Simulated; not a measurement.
A computed series for CaO: pressure series

Take CaO in the rock salt structure (space group Fm-3m, No. 225) as the base.

```
CELL_PARAMETERS angstrom
      0.00000     2.38356     2.38356
      2.38356     0.00000     2.38356
      2.38356     2.38356     0.00000
ATOMIC_POSITIONS crystal
  Ca 0.00000 0.00000 0.00000
  O  0.50000 0.50000 0.50000
```

Cell and atoms are relaxed at each pressure.

Method: Kohn–Sham DFT with the PBEsol functional, run with PAW and 420 eV plane waves, no spin-orbit coupling.

```tsv
variant	lattice parameter a	electron mass	smallest direct gap
base	4.767 Å	1.4 mₑ along k, 0.42 mₑ across (at X)	3.92 eV
pressure −2 GPa	4.796 Å	1.4 mₑ along k, 0.43 mₑ across (at X)	3.93 eV
pressure −1 GPa	___	1.4 mₑ along k, 0.42 mₑ across (at X)	3.92 eV
pressure 0.3 GPa	4.763 Å	1.4 mₑ along k, 0.42 mₑ across (at X)	3.91 eV
pressure 0.7 GPa	4.758 Å	1.4 mₑ along k, 0.42 mₑ across (at X)	3.91 eV
pressure 1.5 GPa	4.747 Å	1.4 mₑ along k, 0.42 mₑ across (at X)	3.91 eV
pressure 3 GPa	4.728 Å	1.4 mₑ along k, 0.41 mₑ across (at X)	3.89 eV
pressure 5 GPa	4.704 Å	1.4 mₑ along k, 0.41 mₑ across (at X)	3.88 eV
pressure 7.5 GPa	4.677 Å	1.4 mₑ along k, 0.40 mₑ across (at X)	3.86 eV
pressure 10 GPa	4.652 Å	1.4 mₑ along k, 0.40 mₑ across (at X)	3.84 eV
```

What belongs in the blanks?


- pressure −1 GPa, lattice parameter a: 4.781 Å

Load acts through the strain it causes; cell and atoms are relaxed under it. Effective masses come from finite differences of ±0.01 Å⁻¹. Along k means along the line from Γ to the band edge. No phonon test of stability was made. No other phases were tried under pressure.
